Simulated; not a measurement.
```yaml
crystal:
  lattice:
    - [0.01690, 4.28689, 4.27044]
    - [4.28398, 0.00336, 4.28398]
    - [4.27044, 4.28689, 0.01690]
  atoms:
    - { symbol: Ta, position: [0.99403, 0.00488, 0.99479] }
    - { symbol: Al, position: [0.00109, 0.00022, 0.50109] }
    - { symbol: Al, position: [0.00195, 0.49916, 0.00127] }
    - { symbol: Al, position: [0.00130, 0.49748, 0.50130] }
    - { symbol: Al, position: [0.49939, 0.00359, 0.99939] }
    - { symbol: Ta, position: [0.49479, 0.00488, 0.49403] }
    - { symbol: Ta, position: [0.50073, 0.49089, 0.00073] }
    - { symbol: Al, position: [0.50127, 0.49916, 0.50195] }
    - { symbol: C, position: [0.24231, 0.25020, 0.25206] }
    - { symbol: N, position: [0.25249, 0.25549, 0.75249] }
    - { symbol: N, position: [0.25019, 0.75103, 0.25990] }
    - { symbol: C, position: [0.24565, 0.74366, 0.74565] }
    - { symbol: C, position: [0.75271, 0.25621, 0.25271] }
    - { symbol: C, position: [0.75206, 0.25020, 0.74231] }
    - { symbol: N, position: [0.75013, 0.74193, 0.25013] }
    - { symbol: N, position: [0.75990, 0.75103, 0.75019] }
```

These are r2SCAN (plane waves to 500 eV, PAW) values and carry that method's errors. No spin–orbit coupling; the runs are not spin-polarised. Its k-point mesh 6×6×6, Fermi–Dirac width 0.05 eV.

From the relaxed cell above, give the composition and order of this alloy, and its volume and bond lengths.

A 16-atom cell of (Ta,Al)(N,C) started in the rock salt structure, site fractions Ta 0.375, Al 0.625, N 0.500, C 0.500, short-range order in the first shell -0.07 on the metal sites and -0.17 on the N/C sites (0 is random, a negative value favours unlike neighbours), space group Cm at the end.
The volume per atom is 9.76 Å³ and the Al–N bonds is 2.123 Å on average, from 2.094 to 2.154 (16). The Al–C bonds comes out as 2.108 Å on average, from 2.085 to 2.132 (14), the C–Ta bonds is 2.156 Å on average, from 2.119 to 2.186 (10) and the N–Ta bonds comes out as 2.198 Å on average, from 2.165 to 2.234 (8). Every atom keeps the six nearest neighbours of rock salt, at slightly unequal distances.
